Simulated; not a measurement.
Take WSe2 in the 2H-MoS2 type structure (space group P6_3/mmc, No. 194; a = 3.2790 Å, c = 12.7858 Å; layered, stacked along the Cartesian z axis) as the base. Axes: x lies along a and z along c of the hexagonal cell.

Calculations: PBE-D3(BJ), no spin-orbit coupling, earlier PAW set.

The change: uniaxial strain ε_yy = −3.33 %, all other strain components held at zero, atoms relaxed at fixed cell.

**Question.** Predict the stress tensor and what it implies for the stiffness.

**Answer.** Stress of the strained cell less that of the base (GPa, compression positive):
```
   1.40    0.00    0.00
   0.00    7.55    0.00
   0.00    0.00    0.47
```

Then −Δσ_ii/ε with ε = -0.0333 gives secant stiffness values (nonlinear terms included at this strain): C22 ≈ 227 GPa, C12 ≈ 42 GPa and C23 ≈ 14 GPa.

As a check, the harmonic strain energy −½ V₀ Δσ:ε is 16 meV/atom; the computed energy rise is 15 meV/atom.

Stability against distortions was not tested.
